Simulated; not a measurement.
Surface energy of the (321) surface of bcc V in its 1x1 cell, outermost plane spacing 0.80 Å in the ideal cut, worked from total energies, which count from the potentials' own zero.

Level of theory: r2SCAN, at the PBE geometry (plane waves to 500 eV, PAW).

Model: 14-atom slab, 10.4 Å thick at the start (thin: gaps and levels are the slab's own), 14x6x1 mesh, Fermi-Dirac 0.1 eV, dipole correction, single point; on the structure that PBE left under its start's symmetry; no spin, no spin-orbit, no U.

```tsv
quantity	value
slab, V14	-40832.8437 eV
bulk cell, V, on the slab's in-plane mesh	-2917.0648 eV
area of one face	16.806 Å²
```

Question: What surface energy follows, as the mean over the slab's two faces?

Answer: the slab holds N = 14 bulk cells, so E(slab) − N·E(bulk) = 6.063 eV. Divided by 2A = 33.61 Å² this is 180.4 meV/Å², and with 1 eV/Å² = 16.02 J/m², γ = 2.89 J/m².
